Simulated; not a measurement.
Start of a relaxation of wurtzite SiC, (0001) cell, strained to AlN (SiC held in this type, which need not be the stable form; held in plane at the lattice of AlN):

```yaml
crystal:
  lattice:
    - [3.13020, 0.00000, 0.00000]
    - [-1.56510, 2.71083, 0.00000]
    - [0.00000, 0.00000, 5.02251]
  atoms:
    - { symbol: Si, position: [0.33333, 0.66667, 0.00000] }
    - { symbol: C, position: [0.33333, 0.66667, 0.37600] }
    - { symbol: Si, position: [0.66667, 0.33333, 0.50000] }
    - { symbol: C, position: [0.66667, 0.33333, 0.87600] }
```

Calculation: PBE (plane waves to 420 eV, PAW). Spin–orbit coupling is left out. Its k-point mesh 12×12×6, Fermi–Dirac width 0.01 eV.

Held fixed: cell quantities a, b, angles; free forces relaxed under 0.01 eV/Å.

Problem. What does it relax into, and how much energy is released?

Solution. The energy falls by 0.006 eV, and the end has space group P6_3mc, which the start had and the run cannot lower.

```yaml
crystal:
  lattice:
    - [3.13020, 0.00000, 0.00000]
    - [-1.56510, 2.71083, 0.00000]
    - [0.00000, 0.00000, 5.06280]
  atoms:
    - { symbol: Si, position: [0.33333, 0.66667, 0.99936] }
    - { symbol: C, position: [0.33333, 0.66667, 0.37664] }
    - { symbol: Si, position: [0.66667, 0.33333, 0.49936] }
    - { symbol: C, position: [0.66667, 0.33333, 0.87664] }
```
